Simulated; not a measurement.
Wurtzite ZnTe (metastable phase), treated with PBEsol-D3(BJ) (PAW).

Settings: plane-wave cutoff 520 eV, 12×12×6 k mesh (along the axes of the cell as run), Fermi–Dirac smearing 0.01 eV, scalar-relativistic PAW data made under PBE.

The volume scan:

| V (Å³/atom) | E − E_lowest (meV/atom) |
|---|---|
| 25.809 | 7.95 |
| 26.346 | 1.90 |
| 26.884 | 0.00 |
| 27.422 | 1.81 |
| 27.959 | 6.93 |

Fit the third-order Birch–Murnaghan equation and give B0 and B′.

V0 = 26.881 Å³/atom, B0 = 55.2 GPa, B′ = 4.6 (fit to the energies at full precision).

Shape and atoms are relaxed at each volume.

Note: the bulk modulus comes from volumes at which shape and atoms were relaxed.

Spin–orbit coupling is not included.

The computed numbers hold no vibrational or temperature effects.

The result took very roughly 6 core-minutes.

The program is a quantum-chemistry and plane-wave code.
